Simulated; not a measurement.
Functionals compared on the (100) surface of rutile-type MgF2 in its 1x1 cell (cut with top plane Mg, bottom plane Mg), relaxed from an ideal cut (the real face may reconstruct), outermost plane spacing 0.92 Å in the ideal cut (one of several cuts of this face), with 1 Mg a cell over the bulk's ratio, in the program (plane waves, PAW). The structure was relaxed with PBE; the other rows are single points on it, each with its references at the same level. Cutoff 420 eV (500 eV for r2SCAN). Ionisation potential and electron affinity here are the depths of the bulk's valence and conduction edges below the vacuum level, lined up by the potential in the slab's middle, and not the energies to take an electron from this metallic slab or add one to it. Their difference is the bulk band gap; PBE's edges come from a band calculation, the others move with the bulk's levels on the slab's mesh.

Set-up: 16 atoms, F10Mg6, 11.7 Å thick at the start; mesh 8x6x1; 0.025 eV smearing; dipole correction on; all atoms relaxed; start symmetry kept, larger cells not searched; no spin, no spin-orbit, no U. These notes are the PBE run's.

The slab itself is metallic: with its surplus Mg, bands cross the Fermi level. The finite k-mesh leaves a spacing between the filled and empty levels it samples, which is no band gap, and the highest filled level also depends on the mesh.

A dash marks a value that is undefined for that row or was read on another mesh.

```tsv
functional	ionisation potential (eV)	electron affinity (eV)	spacing of the sampled levels across the Fermi level (eV, set by the k-mesh, not a gap)	highest filled level on the k-mesh, below the top vacuum level (eV)	rough cost of the single point
PBE	9.98	3.14	0.34	4.47	–
LDA	–	–	0.35	4.56	about 40 core-seconds (a rough figure)
PBEsol	9.94	3.28	0.35	4.48	very roughly 40 core-seconds
RPBE	–	–	0.34	4.43	about 40 core-seconds (a rough figure)
r2SCAN	10.80	3.07	0.37	4.62	about 70 core-seconds (a rough figure)
```

The program is a quantum-chemistry and plane-wave code.
